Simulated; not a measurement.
Mo3Ge (model structure, started from the A15 type, Pm-3n, No. 223, 8 atoms in the cell): lattice constant a by level of theory

No measured value is used here.

```
level (code)         value (Å)
-------------------  ---------
PBE                 ?
PBEsol          4.908
PBE-D3(BJ)      4.910
```

### Question
What belongs in the gaps?

### Answer

- PBE, value (Å): 4.959

The program's density-functional and Hartree–Fock values are scalar-relativistic unless marked +SOC, with PAW data made under PBE.

A model structure was made by putting elements into a prototype or built by hand; it is no filed structure, need not be a known phase, and can be a saddle point held by its symmetry.
